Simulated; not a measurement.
Where the default PAW files enter, the runs use the earlier of the program's two default sets.

## Evanescent states of SnS$_{2}$ (P-3m1, CdI2 type, 3 atoms a cell, 22.6 Å³ an atom) along the normal of (111)

Calculation: r2SCAN (plane waves, PAW).

The gap is the functional's own, uncorrected, and κ follows it; spin-orbit coupling is left out. Mid-gap means the computed energy nearest the middle.

Energies count from the valence-band top; κ is the least over a 6×6 mesh across the current.

```csv
E (eV),κ (1/Å),where
0.04,0.110,off Γ
0.14,0.143,off Γ
0.23,0.154,off Γ
0.32,0.164,off Γ
0.41,[?],off Γ
0.49,[?],off Γ
0.58,[?],Γ
0.68,[?],Γ
0.77,[?],Γ
0.85,[?],Γ
0.94,[?],Γ
1.03,[?],off Γ
1.12,[?],off Γ
1.22,0.148,off Γ
1.30,0.131,off Γ
1.40,0.110,off Γ
1.49,0.082,off Γ
```

Fill in the missing entries.


- 0.41, κ (1/Å): 0.172
- 0.49, κ (1/Å): 0.180
- 0.58, κ (1/Å): 0.183
- 0.68, κ (1/Å): 0.182
- 0.77, κ (1/Å): 0.182
- 0.85, κ (1/Å): 0.180
- 0.94, κ (1/Å): 0.179
- 1.03, κ (1/Å): 0.174
- 1.12, κ (1/Å): 0.162
